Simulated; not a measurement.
Starting geometry of a relaxation of a model of amorphous Si33N44H4 on rock-salt TaN (001), as a machine-learned potential (CHGNet) left it. It is a model cell: composition and starting density were chosen by hand.

```xyz
145
Lattice="8.8344 0.0000 0.0000 0.0000 8.8344 0.0000 0.0000 0.0000 20.9759" Properties=species:S:1:pos:R:3 pbc="T T T"
N      2.1412     8.7869     0.3090
N      0.0442     2.1633     0.3132
N      2.2085     4.3733     0.4234
N      0.0478     6.6174    20.8546
N      6.6604     0.0662     0.4790
N      4.4217     2.1876     0.4481
N      6.6487     4.4955     0.4248
N      4.4977     6.6090     0.3883
N      2.0835     2.1635     2.4120
N      0.1230     8.8132     2.3598
N      2.0480     6.5810     2.5273
N      0.1504     4.4210     2.5608
N      6.4939     2.1952     2.5448
N      4.5724     8.8244     2.6087
N      6.5180     6.6140     2.5120
N      4.5673     4.4123     2.6260
N      2.1190     8.7977     4.7284
N      0.1539     2.2180     4.5676
N      2.0938     4.4071     4.7644
N      0.1279     6.6371     4.7318
N      6.5465     8.8337     4.8583
N      4.5713     2.2693     4.7272
N      6.5066     4.4513     4.8229
N      4.5606     6.6791     4.7605
N      2.3194     2.2145     6.6899
N      0.0390     0.0073     6.6715
N      2.1715     6.6205     6.8995
N      0.0609     4.4860     6.8312
N      6.6357     2.2725     6.9020
N      4.4863     0.0248     6.9182
N      6.5849     6.7023     6.8713
N      4.4885     4.4294     6.9607
Ta     8.8289     0.1054     0.1038
Ta     2.2490     2.0978     0.2591
Ta     8.7957     4.2470     0.4257
Ta     2.3666     6.6337     0.4013
Ta     4.3373     8.8295     0.4296
Ta     6.6658     2.2706     0.3086
Ta     4.3818     4.3542     0.4279
Ta     6.5897     6.7432     0.2919
Ta     8.6897     2.1829     2.5042
Ta     2.3325     8.7655     2.5134
Ta     8.7223     6.6339     2.3853
Ta     2.3519     4.3906     2.5061
Ta     4.2984     2.1845     2.5392
Ta     6.7625     8.7908     2.5930
Ta     4.2774     6.6270     2.5627
Ta     6.7656     4.4194     2.5351
Ta     8.7340     8.7676     4.6005
Ta     2.3584     2.1798     4.6372
Ta     8.6973     4.5195     4.7573
Ta     2.3285     6.5901     4.7983
Ta     4.3330     0.0188     4.7599
Ta     6.7391     2.2155     4.7430
Ta     4.3039     4.5288     4.8188
Ta     6.7969     6.6235     4.7275
Ta     8.8183     2.2618     6.6606
Ta     2.3161     8.7987     6.9647
Ta     8.7576     6.6705     7.1381
Ta     2.3449     4.4545     6.9458
Ta     4.4479     2.2105     6.7907
Ta     6.5990     0.0656     7.1516
Ta     4.4150     6.6510     7.0212
Ta     6.6585     4.5447     7.1120
Si     7.2145     2.1151    17.6987
Si     2.4604     4.7685    15.8984
Si     8.1677     5.6452     9.3737
Si     3.5473     1.1278    18.4761
Si     3.2926     5.4061     9.7384
Si     7.9211     0.3431    15.4855
Si     6.2243     4.2912    15.6661
Si     1.5677     8.8300    14.1049
Si     1.0326     3.0843     9.7975
Si     6.6220     2.6265    13.3796
Si     8.7973     1.4024    12.1205
Si     6.6525     3.8513    10.5672
Si     4.1953     4.6155    14.5147
Si     1.3092     3.4449    18.3014
Si     8.5941     6.2471    15.9453
Si     6.1345     7.1654    14.2974
Si     0.9644     0.6613     9.3341
Si     2.2604     6.2044    12.6115
Si     8.3687     7.2491    12.2274
Si     3.8835     0.0071    13.0657
Si     0.4636     6.0291    19.2581
Si     3.5461     5.4642    18.5243
Si     5.0919     2.9771    18.5182
Si     1.7892     7.2681    17.3634
Si     7.9464     8.1284     9.2335
Si     5.8687     0.9681    10.8075
Si     3.5008     7.8912    10.1704
Si     7.6683     8.1671    18.2273
Si     1.0978     0.8863    17.5601
Si     4.9328     7.2952    18.8358
Si     8.6736     4.3656    12.1999
Si     8.7946     3.1312    15.5146
Si     2.1029     2.8955    13.5813
N      2.7414     6.5003    11.0104
N      0.5571     5.8559    12.7493
N      5.4051     5.7659    15.0266
N      7.9470     4.6692    15.5704
N      0.8059     0.3048    15.6659
N      5.4750     2.6127    10.3688
N      6.9862     1.4022    12.1216
N      8.6670     4.1772    10.4371
N      0.2734     8.7068    12.9003
N      6.4514     0.1926     9.3795
N      0.1176     2.5202    17.2252
N      6.5591     2.2543    19.2603
N      0.4260     2.1453     8.5386
N      2.5749     8.8068    17.4377
N      6.7336     7.0109    12.7064
N      5.3751     3.2833    14.4001
N      6.1120     3.3523    17.0980
N      2.0517     2.0131    18.9276
N      2.7060     7.5879    13.5225
N      8.7606     6.8540    17.6463
N      3.1028     4.4821    13.0045
N      2.5688     4.3357    17.5343
N      6.5700     4.8953     9.2185
N      4.4205     0.0347    11.3905
N      1.6291     3.4139    15.1561
N      7.7048     1.9827    14.7085
N      6.9500     4.1021    12.3224
N      2.3679     4.0535     9.2493
N      1.0293     1.5997    10.8015
N      4.2327     6.7140     9.0703
N      4.3812     8.8207    19.3942
N      4.4619     4.3179    19.3850
N      2.7257     1.2764    13.5761
N      0.5702     2.9493    12.8191
N      0.0827     0.2878    18.9442
N      8.2854     7.0234    10.5213
N      2.5366     8.8286     9.0953
N      1.5458     6.2858    15.8660
N      2.1412     6.5143    19.0462
N      0.2138     4.3692    19.2255
N      6.6087     7.1909    19.1539
N      7.6056     7.4632    15.1628
N      5.1746     8.6309    14.2153
N      7.0656     0.5010    17.0234
H      3.6869     4.2355    12.1922
H      4.8236     2.7302     9.5955
H      4.8808     0.1436    15.1312
H      6.1512     6.6201    11.9702
```

Calculation: PBE, scalar-relativistic without spin-orbit coupling (plane waves to 420 eV, PAW). Sampling: a 2×2×1 Γ-centred mesh; Fermi-Dirac width 0.1 eV; no spin polarisation. The cell may change along c alone.

Cut-offs for bonds: N-N 1.70 Å, N-Ta 2.66 Å, N-Si 2.16 Å, N-H 1.22 Å, Ta-Ta 3.12 Å, Ta-Si 2.78 Å, Ta-H 2.21 Å, Si-Si 2.60 Å, Si-H 1.70 Å, H-H 0.90 Å. Two cations that share two anions don't count as bonded, nor two that share one unless they lie closer than Ta-Ta 3.04 Å, Ta-Si 2.71 Å, Si-Si 2.38 Å.

**Question.** What does the relaxation do?

**Answer.** The energy falls by 68 meV/atom in 39 steps, and the largest force component goes from 1.57 to 0.024 eV/Å. Self-consistency was reached. The volume changes by +2.0 %, to 1670.2 Å³ (the energy change holds a step of up to some meV/atom where a fresh plane-wave basis is taken at the new cell). Stress components of up to 6.8 GPa stay. Mean coordination at one set of cut-offs (metal atoms count anions alone where O, N, F or Cl are present; crystal and film together): N 4.14 to 4.11, Ta 5.94 to 5.91, Si 4.00 to 4.00, H 1.00 to 1.00.

**Question.** How do the atoms move (Å, apart from the cell's own change and a common shift)?

**Answer.** 
```tsv
atom	dx	dy	dz
Si88	0.56	0.78	-1.28
Si76	-0.84	0.15	0.04
H143	-0.65	-0.30	0.46
Si93	-0.15	0.14	0.78
H144	-0.40	-0.34	-0.14
Si69	0.45	-0.22	0.12
N105	0.47	0.18	-0.03
N111	-0.32	0.34	0.08
N102	0.12	-0.24	-0.38
Si94	-0.17	0.00	0.42
N103	-0.37	-0.19	0.10
N120	0.19	-0.38	-0.01
N132	-0.24	-0.08	0.32
Si72	-0.03	-0.09	-0.39
Ta35	0.04	0.36	-0.05
N4	-0.06	0.08	-0.34
N125	0.29	-0.03	-0.18
N115	-0.04	0.13	0.31
N106	-0.02	-0.07	-0.32
N8	-0.04	0.14	-0.29
N133	-0.27	-0.16	0.04
N116	-0.04	-0.09	-0.30
Ta36	-0.29	0.06	-0.09
N124	-0.06	-0.13	-0.28
Ta44	-0.06	0.20	0.22
N11	0.20	0.23	0.01
Si85	0.03	0.09	-0.29
Ta33	-0.01	-0.16	0.25
Ta42	-0.02	0.26	0.13
N9	0.04	0.25	0.13
N98	0.15	-0.22	-0.09
N6	-0.02	0.13	-0.24
N126	0.25	0.11	0.05
Ta34	0.04	0.15	0.23
N117	-0.25	-0.10	-0.03
N136	0.02	-0.09	0.25
N121	0.09	-0.22	-0.12
Si73	0.26	0.07	-0.05
N2	-0.08	0.10	0.23
Ta47	0.13	-0.01	-0.22
Ta49	0.07	0.23	0.07
N19	0.17	-0.12	0.14
Si82	-0.07	-0.13	-0.19
Ta37	0.09	0.22	0.01
H145	-0.14	0.18	0.05
Si91	0.05	-0.19	-0.13
Ta48	-0.09	0.14	0.16
N130	-0.02	-0.06	-0.22
Si89	0.15	-0.03	0.16
Ta40	0.22	-0.01	-0.02
Si95	-0.07	-0.06	-0.19
N18	0.06	0.12	0.17
N141	0.20	-0.02	0.05
N24	-0.07	0.08	-0.18
Si81	0.11	0.00	0.18
Si84	0.02	-0.11	-0.17
N138	-0.15	0.05	0.13
Ta64	0.04	-0.09	0.17
Si75	0.01	-0.02	-0.20
N110	0.16	-0.06	0.09
N23	0.16	-0.01	0.11
N127	0.09	-0.14	-0.10
N1	0.05	0.11	0.15
N30	0.07	0.01	0.18
Ta62	0.02	-0.04	0.19
Ta46	-0.03	0.15	0.11
Ta51	0.18	-0.02	-0.01
N3	0.03	0.12	0.13
N131	-0.17	-0.05	-0.01
N107	0.15	0.06	-0.06
Si67	0.09	-0.12	0.09
Si83	-0.11	-0.13	-0.01
N112	-0.06	-0.14	0.07
N15	0.10	0.13	0.01
H142	-0.07	-0.14	-0.04
N140	-0.10	-0.12	-0.06
Ta55	0.15	0.07	0.00
N128	-0.13	0.09	0.01
Ta43	0.15	0.05	0.01
Ta57	0.01	-0.05	0.15
Ta45	0.09	0.02	-0.13
Si97	-0.11	-0.08	-0.06
N20	-0.04	0.09	-0.11
N13	0.07	0.13	-0.02
N135	-0.06	-0.04	-0.13
Ta41	0.07	0.02	0.13
Si86	-0.13	0.07	0.01
N10	-0.01	0.04	0.14
N118	-0.05	-0.13	-0.04
N21	0.09	0.02	0.11
N108	0.04	-0.03	0.13
Si66	-0.10	-0.02	-0.09
Si68	-0.10	0.09	-0.03
Ta39	0.09	0.09	-0.05
Si74	0.09	-0.03	-0.10
Ta53	0.09	0.04	0.09
Si92	-0.08	-0.09	0.06
N104	0.01	-0.06	-0.12
N134	-0.01	-0.12	-0.04
N113	0.07	0.00	-0.11
N22	0.00	0.10	-0.08
Si70	0.10	-0.08	0.02
Si71	0.07	-0.09	-0.05
Ta58	0.12	-0.02	-0.02
Si77	0.02	-0.06	-0.10
N99	-0.07	-0.07	-0.07
N137	0.06	0.07	0.08
Ta52	-0.08	-0.06	-0.06
Ta38	-0.11	0.00	-0.04
Si96	0.02	-0.10	0.06
N29	0.08	-0.05	0.07
Si78	0.00	0.08	0.08
Ta50	0.06	-0.09	-0.01
N26	0.02	0.04	0.10
N122	-0.04	-0.08	-0.06
Ta61	0.06	-0.03	-0.08
N123	0.01	-0.08	0.07
N100	-0.02	-0.09	0.04
N12	-0.10	0.01	-0.01
N16	-0.10	-0.01	0.01
N101	0.04	-0.09	0.04
N109	-0.09	0.03	0.00
N119	-0.05	0.06	-0.06
N17	0.05	-0.05	0.06
N31	-0.01	-0.05	0.08
Si90	-0.02	-0.07	-0.05
Si87	-0.05	0.04	-0.06
N129	-0.05	0.04	-0.05
N14	-0.06	-0.01	0.05
Si80	-0.03	-0.06	0.04
N114	-0.05	-0.05	-0.04
Ta63	0.05	-0.02	-0.05
N5	-0.02	0.05	0.05
Ta60	-0.01	0.05	0.05
Ta56	-0.04	0.02	0.05
N139	-0.05	-0.03	0.02
N32	0.05	-0.04	0.00
N25	0.05	-0.03	0.02
N28	0.01	-0.05	0.04
Ta59	-0.04	0.02	0.02
Si65	0.00	0.02	0.04
N7	0.02	0.03	0.03
Si79	0.01	-0.01	0.03
N27	0.01	0.01	0.02
Ta54	0.01	0.02	-0.01
```
